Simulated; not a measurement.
Consider the following.

End structure of the 1x1 (001) surface of TiAl3 (cut with top plane 2 Al):

```xyz
10
Lattice="3.8462 0.0000 0.0000 0.0000 3.8462 0.0000 0.0000 0.0000 28.0000" Properties=species:S:1:pos:R:3 pbc="T T T"
Al     1.9231     0.0000     9.7989
Al     0.0000     1.9231     9.7989
Al     0.0000     0.0000    11.9036
Ti     1.9231     1.9231    11.8388
Al     0.0000     1.9231    14.0000
Al     1.9231     0.0000    14.0000
Al     1.9231     1.9231    16.0964
Ti     0.0000     0.0000    16.1611
Al     1.9231     0.0000    18.2011
Al     0.0000     1.9231    18.2011
```

Model: 10-atom slab, 8.4 Å thick at the start (thin: gaps and levels are the slab's own), 8x8x1 mesh, Fermi-Dirac 0.1 eV, dipole correction, 4 atoms held, the rest relaxed; held to the start's symmetry, so lower structures may exist; no spin, no spin-orbit, no U.

**Question.** What work function of the top face does the program with PBE give?

**Answer.** 4.26 eV
